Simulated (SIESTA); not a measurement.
# Input and output of a self-consistent single point for NaF (Fm-3m, 2 atoms in the cell) (SIESTA)

Method: GGA PBE, numerical atomic orbitals DZP, PseudoDojo PBE standard norm-conserving potentials (rewritten from UPF to PSML) run with SIESTA 5.4.2.

This input was run:

```
# files in the folder: Na.psml F.psml (PseudoDojo PBE standard)
SystemName  NaF
SystemLabel siesta

NumberOfAtoms                2
NumberOfSpecies              2
%block ChemicalSpeciesLabel
  1 11 Na
  2 9 F
%endblock ChemicalSpeciesLabel
LatticeConstant              1.0 Bohr
%block LatticeVectors
     0.000000000    4.387840126    4.387840126
     4.387840126    0.000000000    4.387840126
     4.387840126    4.387840126    0.000000000
%endblock LatticeVectors
AtomicCoordinatesFormat      Fractional
%block AtomicCoordinatesAndAtomicSpecies
     0.000000000    0.000000000    0.000000000  1
     0.500000000    0.500000000    0.500000000  2
%endblock AtomicCoordinatesAndAtomicSpecies

XC.functional                GGA
XC.authors                   PBE
PAO.BasisSize                DZP
PAO.EnergyShift              0.005 Ry
MeshCutoff                   350 Ry
%block kgrid.MonkhorstPack
    7   0   0  0.0
    0   7   0  0.0
    0   0   7  0.0
%endblock kgrid.MonkhorstPack
OccupationFunction           FD
ElectronicTemperature        10.0 meV

MaxSCFIterations             150
SCF.Mixer.Method             Pulay
SCF.Mixer.Weight             0.1
SCF.Mixer.History            8
SCF.DM.Tolerance             1.0E-04
Diag.ParallelOverK           true
WriteForces                  true
```

Output (repeated stretches shortened):

```
reinit: Reading from file input.fdf

reinit: System Name: NaF
reinit: System Label: siesta

coor:   Atomic-coordinates input format  =     Fractional

siesta: Atomic coordinates (Bohr) and species
siesta:      0.00000   0.00000   0.00000  1        1
siesta:      4.38784   4.38784   4.38784  2        2

siesta: System type = bulk

initatomlists: Number of atoms, orbitals, and projectors:      2    22    21

siesta: ******************** Simulation parameters ****************************
redata: Spin configuration                          = none
redata: Time-Reversal Symmetry                      = T
redata: Number of Atomic Species                    =        2
redata: Mesh Cutoff                                 =   350.0000 Ry
redata: Net charge of the system                    =     0.0000 |e|
redata: Min. number of SCF Iter                     =        0
redata: Max. number of SCF Iter                     =      150
redata: SCF convergence failure will abort job
redata: SCF mix quantity                            = Hamiltonian
redata: Mix DM or H after convergence               =   F
redata: Recompute H after scf cycle                 =   F
redata: Mix DM in first SCF step                    =   T
redata: No kicks to SCF
redata: DM Mixing Weight for Kicks                  =     0.5000
redata: Require Harris convergence for SCF          =   F
redata: Harris energy tolerance for SCF             =     0.000100 eV
redata: Require DM convergence for SCF              =   T
redata: DM tolerance for SCF                        =     0.000100
redata: Require EDM convergence for SCF             =   F
redata: EDM tolerance for SCF                       =     0.001000 eV
redata: Require H convergence for SCF               =   T
redata: Hamiltonian tolerance for SCF               =     0.001000 eV
redata: Require (free) Energy convergence for SCF   =   F
redata: (free) Energy tolerance for SCF             =     0.000100 eV
redata: Using DFT-D3 dispersion                     =   F
redata: Using Saved Data (generic)                  =   F
redata: Method of Calculation                       = Diagonalization
redata: Electronic Temperature                      =   116.0452 K
redata: Number of TDED substeps                     =        3
redata: Dynamics option                             = Single-point calculation
redata: Save all siesta data in one NC              =   F
redata: ***********************************************************************

%block SCF.Mixers
  Pulay
%endblock SCF.Mixers

%block SCF.Mixer.Pulay
  # Mixing method
  method pulay
  variant stable

  # Mixing options
  weight 0.1000
  weight.linear 0.1000
  history 8
%endblock SCF.Mixer.Pulay

DM_history_depth set to one: no extrapolation allowed by default for geometry relaxation
Size of DM history Fstack: 1
Total number of electrons:    16.000000
Total ionic charge:    16.000000

* ProcessorY, Blocksize:    1  23

* Orbital distribution balance (max,min):    22    22

 Kpoints in:          196 . Kpoints trimmed:          172

siesta: k-grid: Number of k-points = 172
siesta: k-points from Monkhorst-Pack grid
siesta: k-cutoff (effective) =    11.493 Ang
siesta: k-point supercell and displacements
siesta: k-grid:     7     0     0      0.000
siesta: k-grid:     0     7     0      0.000
siesta: k-grid:     0     0     7      0.000

diag: Algorithm                                     = D&C
diag: Parallel over k                               =   F
diag: Use parallel 2D distribution                  =   F
diag: Parallel block-size                           = 23
diag: Parallel distribution                         =     1 x     1
diag: Used triangular part                          = Lower
diag: Absolute tolerance                            =  0.100E-15
diag: Orthogonalization factor                      =  0.100E-05
diag: Memory factor                                 =  1.0000

superc: Internal auxiliary supercell:     9 x     9 x     9  =     729
superc: Number of atoms, orbitals, and projectors:   1458  16038  15309

                        Single-point calculation

superc: Internal auxiliary supercell:     9 x     9 x     9  =     729
superc: Number of atoms, orbitals, and projectors:   1458  16038  15309

outcell: Unit cell vectors (Ang):
        0.000000    2.321945    2.321945
        2.321945    0.000000    2.321945
        2.321945    2.321945    0.000000

outcell: Cell vector modules (Ang)   :    3.283726    3.283726    3.283726
outcell: Cell angles (23,13,12) (deg):     60.0000     60.0000     60.0000
outcell: Cell volume (Ang**3)        :     25.0372
new_DM -- step:     1
Initializing Density Matrix...

Attempting to read DM from file... Failed...
DM filled with atomic data:

InitMesh: MESH = 32 x 32 x 32 = 32768
InitMesh: Mesh cutoff (required, used) =   350.000   393.695 Ry

stepf: Fermi-Dirac step function

        iscf     Eharris(eV)        E_KS(eV)     FreeEng(eV)     dDmax    Ef(eV) dHmax(eV)
   scf:    1    -1915.260746    -1916.621873    -1916.621873  0.517015-11.420335  6.561835
   scf:    2    -1917.226581    -1916.937235    -1916.937235  0.069689 -7.165593  4.959950
   scf:    3    -1917.476300    -1917.361780    -1917.361780  0.226412 -7.776801  0.829806
   scf:    4    -1917.045707    -1917.255939    -1917.255939  0.161709 -8.164995  2.565994
   scf:    5    -1917.413116    -1917.343831    -1917.343831  0.055934 -8.192231  1.263329
   scf:    6    -1917.378649    -1917.371444    -1917.371444  0.060837 -8.211469  0.106154
   scf:    7    -1917.371577    -1917.371513    -1917.371513  0.001589 -8.194971  0.091634
   scf:    8    -1917.371709    -1917.371665    -1917.371665  0.004606 -8.178088  0.006829
mix: Pulay -- inversion failed, > SVD [rank/size] 3 / 7
   scf:    9    -1917.371666    -1917.371666    -1917.371666  0.000294 -8.179494  0.000233
mix: Pulay -- inversion failed, > SVD [rank/size] 3 / 7
   scf:   10    -1917.371666    -1917.371666    -1917.371666  0.000017 -8.179518  0.000112

SCF Convergence by DM+H criterion
max |DM_out - DM_in|         :     0.0000166766
max |H_out - H_in|      (eV) :     0.0001120180
SCF cycle converged after 10 iterations

Using DM_out to compute the final energy and forces

siesta: E_KS(eV) =            -1917.3717

siesta: E_KS - E_eggbox =     -1917.3717

siesta: Atomic forces (eV/Ang):
     1   -0.000000    0.000000    0.000000
     2   -0.000000   -0.000000    0.000000
   Tot   -0.000000    0.000000    0.000000
   Max    0.000000
   Res    0.000000    sqrt( Sum f_i^2 / 3N )
   Max    0.000000    constrained

Stress tensor Voigt[x,y,z,yz,xz,xy] (kbar):       -5.66       -5.66       -5.66       -0.36       -0.36       -0.36
(Free)E + p*V (eV/cell)    -1917.2833
Target enthalpy (eV/cell)    -1917.3717

siesta: Program's energy decomposition (eV):
siesta: Ebs     =      -415.842362
siesta: Eions   =      2583.431751
siesta: Ena     =       276.679993
siesta: Ekin    =      1200.812675
siesta: Enl     =      -473.886703
siesta: Eso     =         0.000000
siesta: Edftu   =         0.000000
siesta: DEna    =         1.735992
siesta: DUscf   =         0.484364
siesta: DUext   =         0.000000
siesta: Ex      =      -321.290322
siesta: Ec      =       -18.475914
siesta: Exc     =      -339.766236
siesta: Eharris =     -1917.371666
siesta: Etot    =     -1917.371666
siesta: FreeEng =     -1917.371666

siesta: Stress tensor (static) (eV/Ang**3):
siesta:    -0.003530   -0.000227   -0.000227
siesta:    -0.000227   -0.003530   -0.000227
siesta:    -0.000227   -0.000227   -0.003530

siesta: Cell volume =         25.037201 Ang**3

siesta: Pressure (static):
siesta:                Solid            Molecule  Units
siesta:           0.00003845          0.00003845  Ry/Bohr**3
siesta:           0.00353042          0.00353042  eV/Ang**3
siesta:           5.65635400          5.65635400  kBar
```

The run converged in 10 iterations.

The starting cell has typed, rounded lattice constants, without a prior relaxation at this level. Its lattice was rescaled by up to half a per cent. Values carry the incompleteness of an atom-centred basis.
